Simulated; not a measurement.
A 32-atom cell of Zn(O,S) started in the wurtzite structure, site fractions O 0.625, S 0.375, short-range order -0.24 in the first shell of the mixed sites (0 is random, a negative value favours unlike neighbours), space group Cc at the end. The mixed sublattice has 16 sites.

The mixing enthalpy is taken against the end members in the wurtzite type (which need not be the stable form of ZnS), relaxed in the same cell and mesh.

The numbers are results of PBE (plane waves to 420 eV, PAW), not measurements. Scalar-relativistic, without spin–orbit coupling; PBE gaps are too small against experiment. Its k-point mesh 4×4×2, Fermi–Dirac width 0.01 eV.

```csv
cell,energy at zero smearing (eV),PBE gap (eV)
ZnO,-62189.539,0.743
ZnS,-67563.657,2.081
Zn8O5S3,-64202.283,0.552
```

**Question.** Work out the mixing enthalpy per mixed site and the interaction parameter Ω of a regular solution, and the gap bowing b.

**Answer.** With x = 6/16 of the second end member, ΔH = [-64202.283 − 10/16 × (-62189.539) − 6/16 × (-67563.657)] / 16 = 159 meV against the separate end members. Ω = ΔH / x(1 − x) = 680 meV. b = [0.625 × 0.743 + 0.375 × 2.081 − 0.552] / x(1 − x) = 3.0 eV, from this one cell.
